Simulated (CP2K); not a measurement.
A self-consistent single point of HfBRh3 (Pm-3m, 5 atoms in the cell) with CP2K.

Method of the run: LDA (Pade form), GPW, DZVP-MOLOPT-SR-GTH basis, GTH-PADE potentials (GTH_POTENTIALS) in CP2K.

```yaml
crystal:
  lattice:
    - [4.09526, 0.00000, 0.00000]
    - [0.00000, 4.09526, 0.00000]
    - [0.00000, 0.00000, 4.09526]
  atoms:
    - { symbol: Hf, position: [0.00000, 0.00000, 0.00000] }
    - { symbol: B, position: [0.50000, 0.50000, 0.50000] }
    - { symbol: Rh, position: [0.00000, 0.50000, 0.50000] }
    - { symbol: Rh, position: [0.50000, 0.00000, 0.50000] }
    - { symbol: Rh, position: [0.50000, 0.50000, 0.00000] }
```

Reference input (self-consistent single point, DFT PBEsol, GPW, DZVP-MOLOPT-SR-GTH basis, GTH-PBE potentials (GTH_POTENTIALS)): CUTOFF = 500 Ry; REL_CUTOFF = 50 Ry; SMEAR/METHOD = GAUSSIAN; SIGMA = 0.05 eV; KPOINTS/SCHEME = MONKHORST-PACK 6 6 6; GAMMA_CENTERED = T; XC_FUNCTIONAL = PBE:PBESOL; Hf/BASIS_SET = DZVP-MOLOPT-SR-GTH-q12; Hf/POTENTIAL = GTH-PBE-q12; B/BASIS_SET = DZVP-MOLOPT-SR-GTH-q3; B/POTENTIAL = GTH-PBE-q3; Rh/BASIS_SET = DZVP-MOLOPT-SR-GTH-q17. This run's input differs from it in these lines:

```diff
@@ -43,6 +43,3 @@
     &XC
-      &XC_FUNCTIONAL
-        &PBE
-          PARAMETRIZATION PBESOL
-        &END PBE
+      &XC_FUNCTIONAL PADE
       &END XC_FUNCTIONAL
@@ -81,3 +78,3 @@
       BASIS_SET DZVP-MOLOPT-SR-GTH-q12
-      POTENTIAL GTH-PBE-q12
+      POTENTIAL GTH-PADE-q12
     &END KIND
@@ -85,3 +82,3 @@
       BASIS_SET DZVP-MOLOPT-SR-GTH-q3
-      POTENTIAL GTH-PBE-q3
+      POTENTIAL GTH-PADE-q3
     &END KIND
@@ -89,3 +86,3 @@
       BASIS_SET DZVP-MOLOPT-SR-GTH-q17
-      POTENTIAL GTH-PBE-q17
+      POTENTIAL GTH-PADE-q17
     &END KIND
```

Log, with long lists cut:

```
 SCF WAVEFUNCTION OPTIMIZATION

  Step     Update method      Time    Convergence         Total energy    Change
     1 NoMix/Diag. 0.20E+00      -     3.19071511      -384.3054388452 -3.84E+02
     2 Broy./Diag. 0.20E+00      -     0.25503096      -386.2489063897 -1.94E+00
     3 Broy./Diag. 0.20E+00      -     0.15037198      -383.1446066706  3.10E+00
     4 Broy./Diag. 0.20E+00      -     0.10748773      -382.3521577073  7.92E-01
     5 Broy./Diag. 0.20E+00      -     0.10815713      -382.7118853128 -3.60E-01
     6 Broy./Diag. 0.20E+00      -     0.00755944      -382.6335183904  7.84E-02
   [... 5 lines left out ...]
    12 Broy./Diag. 0.20E+00      -     0.00001448      -382.8095729707 -1.64E-04
    13 Broy./Diag. 0.20E+00      -     0.00000107      -382.8096397731 -6.68E-05
    14 Broy./Diag. 0.20E+00      -     0.00000111      -382.8096247177  1.51E-05
    15 Broy./Diag. 0.20E+00      -     0.00000004      -382.8096206195  4.10E-06
  *** SCF run converged in    15 steps ***

  Overlap energy of the core charge distribution:               0.00000001170394
  Self energy of the core charge distribution:               -660.71375108624488
  Core Hamiltonian energy:                                    156.79529052601717
  Hartree energy:                                             162.02268472516403
  Exchange-correlation energy:                                -40.91382067012563
  Smearing free energy correction:                             -0.00002412602260
  Fermi energy:                                                 0.54207080517234

  Total energy:                                              -382.80962061950783
  Total energy (extrapolated to sigma->0):                   -382.80960855649653

   [... lines left out ...]

 STRESS| Analytical stress tensor [bar]
 STRESS|                        x                   y                   z
 STRESS|      x       -1.67641121554E+05  -1.88921306342E-04  -1.88913679357E-04
 STRESS|      y       -1.88921306342E-04  -1.67641120256E+05  -1.88918233825E-04
 STRESS|      z       -1.88913679357E-04  -1.88918233825E-04  -1.67641154891E+05
 STRESS| 1/3 Trace                                            -1.67641132234E+05
```

The run converged in 15 iterations. Against the reference run the pressure goes from -1.28 to -16.76 GPa.

The starting cell comes from a database of computed structures (which also holds hypothetical and non-ambient phases and stackings), without a prior relaxation at this level. Spin polarisation is off. Values carry the incompleteness of an atom-centred basis. With a pressure of about -17 GPa the cell is away from its equilibrium volume at this level.

Cost on one core of a shared machine: roughly 90 s.
